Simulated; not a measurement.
Cell and atoms of amorphous Si$_{45}$N$_{60}$: The frame is taken from the quench, at a set temperature of 300 K (mean kinetic temperature of the stretch 336 K), run with the CHGNet potential and a short-range wall. N atoms were pushed apart under 1.9 Å during the dynamics, to hinder bonds among them. The volume is set by the preparation, not predicted. It is a model cell: composition and starting density were chosen by hand, and all elements were melted together. The stretch lasted under a few ps.

```
N4Si3
1.0
   10.52845     0.00000     0.00000
    0.00000    10.52845     0.00000
    0.00000     0.00000    10.52845
Si N
45 60
Cartesian
  4.10937   8.96620   5.59806
  5.68127   2.59572   8.73388
  9.82632   2.04863   1.04066
  7.58521   8.47491   2.92312
  6.88046  10.50008   4.86641
  0.91044   7.21134  10.18040
  1.70602   5.09169   4.92729
  9.41295   4.25916   5.16296
  3.00281   4.27842   2.26856
  7.32522   4.94117   2.62407
  8.28756   4.27597   8.06625
  2.60556   9.35602   2.82255
  0.00662   1.64148   4.04167
 10.42735   2.49435   8.84477
  7.29307   3.38714   0.03781
  3.77755   4.81529   7.32536
  9.80290  10.44336   9.00280
  7.75617   1.94708   2.49398
  5.58954  10.42276   2.26001
  6.88546   5.58678   6.79918
  4.64423   4.54588   4.72619
  7.66385   8.49783   8.71794
  1.44755   3.91263  10.25307
  3.50690   5.71022   9.81537
  2.36019   9.95484   7.89837
  2.97930   1.18258   2.80998
  2.83903   1.97624   8.22517
  6.20644  10.44320   7.21229
  4.66155   0.09492   9.91272
 10.44072   8.16822   1.73244
  7.79337   9.08153   0.56475
  0.04697   4.87304   2.13382
  3.61906   6.85201   3.65323
  0.74012   5.23629   7.84571
  9.30597   1.20330   6.26608
  1.78217   0.36558   5.33339
  5.13460   2.48874   1.42977
  6.81952   6.13014  10.26089
  4.03955   7.71855   0.49318
  4.65607   8.05610   8.25181
 10.51029   8.06340   7.47470
  8.54935   8.06544   5.79147
  1.15976   8.02980   4.67779
  6.33252   6.58310   4.46005
  1.38401  10.43360   0.14757
  6.52019   3.19047   2.43250
  7.30724   6.90393   5.83676
  0.33773   4.90605   6.05158
  9.96896   4.15650   8.61460
  3.48079   8.75695   7.22517
  7.56851   7.63473  10.19561
  2.83906   0.19901   9.34473
  6.21692   8.77779   7.76355
  7.84561   9.07429   4.56335
  5.37698   4.89072   6.37357
  2.17457   6.69033   4.57787
  8.16202   2.13080   0.71171
  8.90003   8.84345   1.88015
  8.19926   4.48099   6.41352
  6.48764   9.12467   1.73227
  0.11860   3.60099   0.88757
  7.24290   6.80564   3.01892
  2.05792   0.11041   1.73232
  0.02393   0.90571  10.32485
  9.13060   4.59679   3.37552
  7.41343   5.66699   8.49319
  2.28824   4.92279   8.46614
  5.06819   6.31094   0.07026
  3.98824   5.27764   3.24953
  9.54986   2.52793   5.20332
  7.36488   3.02921   8.85631
  6.32936   4.90756   4.11581
  5.13235   0.84068   0.86953
  0.02635   6.50880   1.18859
 10.51301   0.31873   5.31753
  9.69496   1.31706   7.95660
  3.15540   4.50105   5.71711
  5.33632  10.17200   5.69615
  5.66822   0.81727   8.57559
  2.36541   0.87196   6.93747
  2.55622   7.07741  10.30488
  3.61025   2.67093   2.34195
  6.80222   0.77747   3.29994
  9.45210   1.58746   2.67243
  7.66280   0.58535   6.37008
  0.52534   8.87703   0.22257
 10.38320   7.85639   5.74942
  0.32375   6.76286   8.60982
  4.81686   7.55810   4.72437
  5.51033   3.20213  10.39190
  8.84093   8.44346   7.46992
  4.08266  10.39985   3.19709
  1.40484   4.58091   3.10320
  1.55823   2.59896   9.14523
  7.55984   4.97778   0.79166
  1.80122   1.52471   4.06170
  0.66896   9.52541   8.17605
  8.20097   9.93794   9.66251
  4.65128   8.90780   9.99524
  4.18682   3.03260   7.93545
  0.91773   8.61777   3.07513
  3.55309   8.00634   2.24503
  2.42769   9.33781   4.92539
  4.24951   6.30301   8.28940
  2.76043   4.51827   0.57960
```

Calculation: PBE, scalar-relativistic without spin-orbit coupling (plane waves to 420 eV, PAW). Sampling: the zone centre alone; Fermi-Dirac width 0.02 eV; no spin polarisation.

What static pressure (without the ions' kinetic part) does the frame have on this sampling and cutoff?

-0.18 GPa

Give the DFT forces beside those of the CHGNet potential, and the mean absolute difference of the components.


```csv
atom,Fx,Fy,Fz,Fx CHGNet,Fy CHGNet,Fz CHGNet
Si1,0.70,-0.45,-1.05,0.39,-0.26,-0.79
Si2,-0.45,-0.26,1.26,-0.18,-0.09,0.85
Si3,-0.46,-0.46,-0.44,-0.08,-0.04,-0.49
Si4,1.42,-1.59,0.36,0.98,-1.19,-0.04
Si5,0.63,0.07,-0.13,0.37,0.22,0.14
Si6,-0.75,0.61,1.91,-0.96,0.47,1.80
Si7,0.07,-0.83,-0.63,-0.12,-0.73,-0.36
Si8,-1.50,-0.40,0.64,-1.08,-0.46,0.17
Si9,-2.09,0.74,1.08,-1.57,0.50,0.31
Si10,0.31,0.27,0.78,0.67,0.10,0.57
Si11,0.85,-1.09,1.44,0.81,-0.89,1.13
Si12,-0.48,-1.84,-0.75,-0.19,-0.86,-0.53
Si13,-0.73,-1.52,1.64,-0.70,-1.01,1.26
Si14,0.12,-0.17,-0.55,0.27,0.38,0.10
Si15,-2.20,0.96,0.75,-1.37,0.90,-0.17
Si16,2.62,-0.15,-0.20,1.56,-0.30,-0.32
Si17,-1.13,-0.28,0.55,-0.51,-0.08,0.28
Si18,-1.05,0.85,-1.05,-0.54,0.46,-0.58
Si19,-1.13,0.92,0.96,-0.81,0.78,0.79
Si20,-0.25,-0.57,0.01,0.28,-0.51,0.39
Si21,3.11,1.27,2.33,1.92,0.08,1.17
Si22,-0.28,0.04,-0.74,-0.02,0.14,-0.75
Si23,1.07,-0.12,0.22,0.30,-0.30,-0.06
Si24,0.23,0.33,-0.39,-0.28,-0.20,-0.08
Si25,-0.80,-0.83,-0.87,-0.81,-0.85,-1.16
Si26,-0.55,0.43,-0.20,-0.78,-0.32,-0.01
Si27,0.42,-0.97,-0.91,0.11,-0.33,-0.48
Si28,0.24,-0.14,0.19,0.43,0.10,-0.11
Si29,0.15,-0.51,-0.85,0.14,-0.35,-0.56
Si30,0.66,0.40,0.89,0.44,0.10,0.58
Si31,0.74,-1.04,0.95,0.43,-0.83,0.79
Si32,-2.48,1.66,0.72,-2.19,1.30,0.17
Si33,0.10,2.25,-1.66,0.14,2.00,-0.95
Si34,-2.00,-0.40,-0.72,-1.82,-0.61,-0.64
Si35,0.03,-0.89,0.07,0.12,-0.60,0.02
Si36,-2.59,1.60,1.58,-1.93,1.04,1.28
Si37,1.38,2.15,-0.83,0.65,1.63,-0.98
Si38,-0.86,-0.64,-1.09,-0.62,-0.28,-1.15
Si39,-0.12,-0.90,2.67,-0.65,-0.87,1.75
Si40,1.00,-1.27,1.87,0.72,-0.88,1.22
Si41,-0.60,0.40,1.09,-0.40,0.56,0.81
Si42,-0.03,-0.03,0.34,0.13,0.04,0.17
Si43,-0.45,0.83,-1.46,-0.38,0.76,-1.11
Si44,0.48,1.33,-0.06,0.67,0.92,-0.21
Si45,1.70,-1.41,1.63,0.89,-1.17,1.18
N46,-0.15,-1.37,-1.10,-0.04,-0.58,-0.35
N47,0.23,0.41,-0.19,0.00,0.02,-0.35
N48,1.68,0.61,-0.52,1.36,0.63,-0.47
N49,0.86,-1.13,-0.22,0.56,-0.42,-0.17
N50,-0.72,0.90,0.65,-0.54,0.63,0.71
N51,-0.09,0.50,-0.58,-0.04,0.17,-0.82
N52,0.72,1.95,2.32,0.58,1.52,1.93
N53,-0.09,-0.65,1.18,-0.13,-0.68,1.15
N54,-0.29,0.61,-1.18,-0.14,0.37,-0.84
N55,-1.00,-0.06,0.44,-0.78,0.39,0.25
N56,-0.70,1.06,0.74,-0.48,0.78,0.46
N57,0.75,-1.12,1.07,0.59,-1.02,1.09
N58,0.01,0.24,-0.31,0.04,0.26,0.02
N59,0.37,-0.44,-0.83,0.18,-0.27,-0.79
N60,-0.73,0.29,0.09,-0.24,0.24,0.15
N61,1.15,-0.72,-0.79,0.50,-0.21,-0.49
N62,0.09,0.51,-0.29,-0.28,0.17,-0.25
N63,0.13,1.00,-1.41,0.42,0.98,-1.01
N64,-1.02,1.60,0.37,-0.65,1.13,0.39
N65,0.49,0.84,-1.17,0.46,0.51,-0.65
N66,-1.74,1.18,0.96,-1.36,1.11,0.85
N67,-0.62,0.10,0.73,0.06,-0.23,0.71
N68,-0.89,0.41,1.29,-0.58,-0.04,1.08
N69,-0.06,-1.31,-1.33,0.09,-1.00,-0.72
N70,0.39,1.34,-0.55,0.49,0.99,-0.17
N71,1.15,0.76,-1.76,0.72,0.42,-1.39
N72,-1.20,-0.82,0.33,-1.00,-0.27,0.74
N73,-0.07,-0.71,0.54,-0.20,-0.57,0.33
N74,0.72,-1.14,-0.43,0.76,-1.04,-0.33
N75,0.69,0.08,-0.19,0.47,-0.17,-0.22
N76,-0.23,-0.60,-0.73,-0.34,-0.50,-0.77
N77,-1.62,-1.09,-1.86,-1.33,-0.49,-0.94
N78,0.92,1.13,0.07,0.96,1.06,0.13
N79,-1.73,0.00,1.01,-1.45,-0.07,0.62
N80,0.25,-0.08,-0.89,0.45,0.16,-0.64
N81,1.72,0.19,0.01,1.62,0.34,0.22
N82,1.53,0.27,-0.74,1.22,-0.03,-0.72
N83,-1.23,-1.68,0.81,-0.69,-1.26,0.88
N84,2.75,0.01,0.56,1.94,0.03,0.16
N85,-1.60,-0.23,-1.10,-1.52,-0.26,-1.05
N86,0.96,-0.57,-0.32,0.72,-0.45,-0.27
N87,-0.11,-0.33,-0.09,-0.07,-0.27,-0.09
N88,-0.12,0.45,-1.78,0.00,0.31,-1.18
N89,-0.71,-0.09,-0.04,-0.42,-0.49,-0.15
N90,-0.04,-0.45,0.89,-0.28,-0.33,1.16
N91,-0.70,0.21,0.57,-0.66,0.01,0.64
N92,-0.12,0.94,-0.02,-0.06,0.85,-0.12
N93,1.60,-1.01,1.55,1.51,-0.57,1.58
N94,-0.01,0.02,0.19,0.20,-0.05,0.07
N95,0.06,-0.29,-0.36,-0.13,-0.22,-0.29
N96,0.01,0.23,-0.69,0.03,0.41,-0.41
N97,0.21,-0.40,-0.28,0.07,-0.35,-0.26
N98,1.68,0.42,-1.51,1.22,0.38,-0.68
N99,0.20,0.36,-1.65,-0.02,0.34,-1.50
N100,-0.41,0.24,0.38,-0.49,-0.18,0.24
N101,-0.06,-0.04,0.15,-0.13,-0.14,-0.02
N102,0.04,-1.46,-0.38,0.32,-1.43,-0.64
N103,1.09,-0.33,-0.34,0.51,-0.20,-0.26
N104,0.08,0.34,-1.20,0.75,0.58,-0.85
N105,0.46,0.59,-1.41,0.83,0.57,-1.11
```
(forces in eV/Å)
Mean absolute difference 0.275 eV/Å against an r.m.s. DFT component of 0.98 eV/Å.
